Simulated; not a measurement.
Functionals compared on H on the 1x1 (100) surface of rock-salt HfC (cut with top plane C + Hf), one in a 2x2 cell, started at the site 'top C', in the program (plane waves, PAW). The structure was relaxed with PBE; the other rows are single points on it, each with its references at the same level. Cutoff 420 eV (500 eV for r2SCAN).

Set-up: 33 atoms, 7.0 Å thick at the start under the adsorbate (thin: gaps and levels are the slab's own); mesh 4x4x1; 0.1 eV smearing; dipole correction on; 16 atoms held, the rest relaxed; symmetry of the start imposed; no spin, no spin-orbit, no U, no dispersion correction. At the end it is bonded to C. In PBE it is, or lies within 0.03 eV of, the lowest of the starts that converged. These notes are the PBE run's. Adsorption energies are against ½ H2(g). A negative adsorption energy means that the adsorbate is more stable on the surface than in its reference.

```tsv
functional	adsorption energy (eV)	work function of the top face (eV)	change of the work function (eV)	rough cost of the single point
PBE	-0.43	3.35	-0.63	–
RPBE	-0.28	3.18	-0.64	around 6 core-minutes (rough)
r2SCAN	-0.48	3.31	-0.76	about 9 core-minutes (a rough figure)
```

The program is a quantum-chemistry and plane-wave code.
